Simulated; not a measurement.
Start from SnS₂ in the CdI2 type structure (space group P-3m1, No. 164; a = 3.6261 Å, c = 5.5729 Å; layered, stacked along the Cartesian z axis).

One thing is altered: a hydrostatic pressure of 1.8 GPa.

Levels (PAW): PBEsol-D3(BJ) (420 eV, no spin-orbit coupling); r2SCAN (500 eV, spin-orbit coupling left out); HSE06 (420 eV, no spin-orbit coupling).

One geometry, relaxed with PBEsol-D3(BJ), under each level:

| level | band gap | lowest conduction level above the VBM at special points |
|---|---|---|
| PBEsol-D3(BJ) | 0.81 eV | K 0.99 eV; L 1.20 eV; Γ 1.48 eV; M 1.50 eV |
| r2SCAN | 1.22 eV | K 1.37 eV; L 1.57 eV; Γ 2.06 eV; M 1.85 eV |
| HSE06 | ___ | ___ |

Give the withheld HSE06 results.


- HSE06, band gap: 1.73 eV
- HSE06, lowest conduction level above the VBM at special points: K 1.92 eV; L 2.08 eV; Γ 2.52 eV

Single points use the geometry relaxed with PBEsol-D3(BJ). Their cutoffs differ, which shifts pressures a little. HSE06 was sampled on its mesh, a few special points and the semilocal edge points, so its gap is an upper bound. Load acts through the strain it causes; cell and atoms are relaxed under it. Stability against distortions was not tested.
